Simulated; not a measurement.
WSi2, response to strain

Take WSi2 (space group I4/mmm, No. 139; a = 3.229 Å, c = 7.870 Å; relaxed with 0.1 eV smearing) as the base. Axes: x, y, z lie along a, b, c of the conventional cell.

Strains are applied to the cell and any free atomic positions relax.

Calculations: PBE, scalar-relativistic without spin-orbit coupling.

Candidates:
(a) uniaxial strain ε_zz = +3.00 %
(b) uniaxial strain ε_zz = +1.00 %
(c) uniaxial strain ε_zz = +2.50 %

Notes on the quantities. energy relative to the base: free energy F.

Q: Order them by energy relative to the base, lowest first.

A: (b) uniaxial strain ε_zz = +1.00 % (+2.2 meV/atom), (c) uniaxial strain ε_zz = +2.50 % (+13 meV/atom), (a) uniaxial strain ε_zz = +3.00 % (+18 meV/atom)

No phonon test of stability was made. All final runs are without spin polarisation.
